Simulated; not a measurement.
```
CELL_PARAMETERS angstrom
     15.50000     0.00000     0.00000
      0.00000    15.50000     0.00000
      0.00000     0.00000     2.57756
ATOMIC_POSITIONS crystal
  Al 0.34785 0.34785 0.50000
  Al 0.37050 0.56021 0.50000
  Co 0.43735 0.43735 0.00000
  Co 0.47504 0.64810 0.00000
  Al 0.56021 0.37050 0.50000
  Al 0.53496 0.53496 0.50000
  Co 0.64810 0.47504 0.00000
  Co 0.62599 0.62599 0.00000
```

These are PBE (plane waves to 420 eV, PAW) values and carry that method's errors. Mesh 1×1×22. No spin polarisation, so a magnetic state wasn't tested. Periodic along z alone, with about 11 Å of vacuum beside it. A model structure. Symmetry and one short period hold its shape; lower forms weren't sought. Buckling under compression is shut out by symmetry and the short period.

Question: Say what this body is, and give its properties.

Answer: Bare CoAl wire along [100], square section, 8 atoms a period. An idealised model, cut from the bulk lattice.
```
Property                                                       Result
-----------------------------------------------  --------------------
largest distance between nuclei across the axis                6.10 Å
energy over the bulk AlCo                              +1268 meV/atom
PBE gap                                          none (under 0.01 eV)
work function (PBE)                                           4.20 eV
axial stiffness dF/dε                                          100 nN
```
